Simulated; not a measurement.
Symmetric slabs, relaxed from ideal cuts in 1x1 cells, of elemental solids: surface energy (J/m²) by functional, in the program (plane waves, PAW). All structures are PBE's; the other columns are single points with references at the same level. No spin-orbit coupling, Hubbard U or dispersion.

| system | PBE | LDA | PBEsol | RPBE | r2SCAN |
|---|---|---|---|---|---|
| hcp Mg (11-21), ideal cut with outer spacing 0.76 Å | 0.75 | 0.84 | 0.83 | 0.70 | 0.85 |
| hcp Hf (0001), ideal cut with outer spacing 2.53 Å | 1.73 | 1.90 | 1.88 | 1.64 | 1.95 |
| hcp Zn (10-10), ideal cut with outer spacing 0.76 Å; rearranged throughout on relaxing | 0.58 | 1.05 | 0.90 | 0.37 | 0.84 |
| bcc K (100), ideal cut with outer spacing 2.64 Å | 0.11 | 0.14 | 0.13 | – | – |
| hcp Zn (0001), ideal cut with outer spacing 2.54 Å | 0.30 | 0.42 | 0.40 | 0.22 | 0.32 |
| hcp Y (11-20), ideal cut with outer spacing 1.83 Å | 1.02 | 1.17 | 1.12 | 0.93 | 1.08 |
| hcp Zr (10-11), ideal cut with outer spacing 0.41 Å | 1.59 | 1.78 | 1.74 | 1.48 | 1.73 |
| bcc Mo (311), ideal cut with outer spacing 0.48 Å | 3.08 | 3.52 | 3.42 | 2.88 | 3.31 |
| hcp Ti (11-21), ideal cut with outer spacing 0.70 Å | 2.02 | 2.29 | 2.21 | 1.87 | 2.18 |
| hcp Lu (11-20), ideal cut with outer spacing 1.75 Å | 1.13 | 1.32 | 1.26 | 1.03 | 1.24 |
| fcc La (100), ideal cut with outer spacing 2.64 Å | 0.70 | 0.82 | 0.78 | 0.62 | 0.71 |
| hcp Sc (11-20), ideal cut with outer spacing 1.66 Å | 1.26 | 1.45 | 1.38 | 1.15 | 1.35 |

The thin Zn (10-10) slab left the hcp stacking: its puckered double layers flattened right through to the middle. Its row, which has the largest LDA shift, therefore isn't the surface energy of a (10-10) face on hcp Zn. The rows are a random draw from the class, without slabs that broke up, higher cuts of a face and adsorbates that left their site. Mean shift from PBE over these rows: LDA 0.20 J/m² (from 0.03 to 0.47, 12 rows); PBEsol 0.15 J/m² (from 0.01 to 0.34, 12 rows); RPBE -0.12 J/m² (from -0.21 to -0.06, 11 rows); r2SCAN 0.13 J/m² (from 0.01 to 0.27, 11 rows).

The program is a first-principles code.
